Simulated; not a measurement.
Start of a relaxation of diamond-type Ge, (110) cell, strained to InP (held in plane at the lattice of InP):

```xyz
4
Lattice="4.2148 0.0000 0.0000 0.0000 5.9557 0.0000 0.0000 0.0000 3.9743" Properties=species:S:1:pos:R:3 pbc="T T T"
Ge     0.0000     0.0000     0.0000
Ge     2.1074     1.4889     0.0000
Ge     2.1074     2.9779     1.9872
Ge     0.0000     4.4668     1.9872
```

Calculation: PBE (plane waves to 420 eV, PAW). No spin–orbit coupling. Its k-point mesh 7×5×8, Fermi–Dirac width 0.01 eV.

Held fixed: cell quantities a, b, angles; free forces relaxed under 0.01 eV/Å.

Q: What does it relax into, and how much energy is released?

A: The energy falls by 0.022 eV, and the end has space group Imma, which the start had and the run cannot lower.

```xyz
4
Lattice="4.2148 0.0000 0.0000 0.0000 5.9557 0.0000 0.0000 0.0000 4.0242" Properties=species:S:1:pos:R:3 pbc="T T T"
Ge     0.0000     0.0168     0.0000
Ge     2.1074     1.4722     0.0000
Ge     2.1074     2.9946     2.0121
Ge     0.0000     4.4501     2.0121
```
